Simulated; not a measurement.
System: cubic perovskite CsPbBr3 (cubic high-temperature phase). Method: G0W0@PBEsol (hard PAW, contour deformation).

The same calculation (at the measured cell, 40.535 Å³/atom) with different numerical settings; throughout: k mesh 2×2×2:

| run | response cutoff (eV) | empty bands | quasiparticle gap on the mesh (eV) | quasiparticle gap at Γ (eV) | rough time |
|---|---|---|---|---|---|
| 1 | 70 | 495 | 2.191 | 5.818 | 4 core-min |
| 2 | 105 | 910 | 2.308 | 5.954 | 8 core-min |
| 3 | 140 | 1401 | [?] | [?] | 20 core-min |

Question: Some entries are withheld; supply them.

Answer: 
- 3, quasiparticle gap on the mesh (eV): 2.394
- 3, quasiparticle gap at Γ (eV): 6.025

In the column quasiparticle gap at Γ (eV) the first row differs from the last by -0.207 and the next to last by -0.071.

The last row is no converged limit: other settings stay fixed.

Spin–orbit coupling is not included.

Note: filled d or f shells below the valence bands can shift G0W0 gaps through exchange with them, which wasn't tested here.
